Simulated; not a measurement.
Li on the 1x1 (100) surface of rock-salt TiC (cut with top plane C + Ti), one in a 2x2 cell, started at the site 'top C'

Host crystal: rock-salt TiC, a metal or without a clear band gap (PBE).

Level of theory: PBE (plane waves to 420 eV, PAW).

Slab: 33 atoms, 6.6 Å thick at the start under the adsorbate (thin: gaps and levels are the slab's own); k 5x5x1, smearing 0.1 eV, dipole-corrected; 16 atoms held, the rest relaxed; held to the start's symmetry, so lower structures may exist; no spin, no spin-orbit, no U, no dispersion correction. At the end it is bonded to C + 4 Ti. In PBE it is, or lies within 0.03 eV of, the lowest of the starts that converged.

```yaml
adsorption energy against an atom of bcc Li: -0.24 eV
work_function_of_the_top_face: 1.59 eV
change_of_the_work_function: -2.86 eV
change_of_the_step_from_the_bottom_to_the_top_vacuum_level_against_the_clean_slab: -2.83 eV
energy_released_by_relaxation: 0.10 eV
height of the binding atom over the mean of the host atoms within 0.3 Å of the top one: 2.051 Å
nearest_host_atoms_of_the_binding_atom: C at 1.95 Å, Ti at 3.05 Å, Ti at 3.05 Å
largest_move_of_a_host_atom: 0.04 Å
cost: very roughly 4 core-minutes
```

A negative adsorption energy means that the adsorbate is more stable on the surface than in its reference.
